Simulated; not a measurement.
# (Si,Ge,Sn): SnGeSi$_{2}$

A 16-atom cell of (Si,Ge,Sn) started in the diamond structure, site fractions Si 0.500, Ge 0.250, Sn 0.250, short-range order 0.00 among the nearest mixed sites (0 is random, a negative value favours unlike neighbours), space group P1 at the end.

The mixing enthalpy is taken against the end members in the diamond type, relaxed in the same cell and mesh.

Values marked by level come from PBE (plane waves to 420 eV, PAW); HSE06 (plane waves to 420 eV, PAW). Geometries and values that name no level are of the first. No spin–orbit coupling. Its k-point mesh 4×4×4, Fermi–Dirac width 0.01 eV. HSE06 ran on meshes of its own (3×3×3); its edges and gaps are taken over the mesh and over extra points off it, mostly where PBE has its edges.

- volume per atom: 24.85 Å³
- Si–Sn bonds (within 1.22 times the sum of covalent radii): 2.601 Å on average, from 2.552 to 2.647 (10)
- Si–Si bonds (within 1.22 times the sum of covalent radii): 2.415 Å on average, from 2.358 to 2.478 (8)
- Ge–Si bonds (within 1.22 times the sum of covalent radii): 2.465 Å on average, from 2.438 to 2.556 (6)
- Ge–Sn bonds (within 1.22 times the sum of covalent radii): 2.628 Å on average, from 2.596 to 2.663 (4); the cell also has a few Ge–Ge and Sn–Sn bonds, not listed here
- mixing enthalpy per site of the mixed sublattice: 105 meV
- departure of the mean lattice parameter from Vegard's line: under 0.15 %, inside the noise of the relaxations
- PBE gap over the mesh and listed points off it: 0.11 eV
- HSE06 gap (3×3×3 mesh): 0.25 eV

```
CELL_PARAMETERS angstrom
     -0.00960     5.82359     5.81400
      5.83607    -0.01300     5.81741
      5.84526     5.83618    -0.02219
ATOMIC_POSITIONS crystal
  Ge 0.00240 0.99865 0.00332
  Sn 0.99185 0.01555 0.49244
  Si 0.99378 0.49310 0.01813
  Ge 0.01180 0.49269 0.48533
  Sn 0.49781 0.99871 0.99840
  Si 0.49701 0.01585 0.49570
  Si 0.49349 0.49710 0.01700
  Si 0.51345 0.48756 0.48598
  Si 0.11365 0.14026 0.11469
  Ge 0.13457 0.12803 0.62708
  Si 0.12919 0.61956 0.12460
  Sn 0.13294 0.60896 0.63341
  Ge 0.62444 0.13351 0.13308
  Si 0.61114 0.13828 0.61220
  Si 0.63061 0.60610 0.13176
  Sn 0.62187 0.62610 0.62687
```
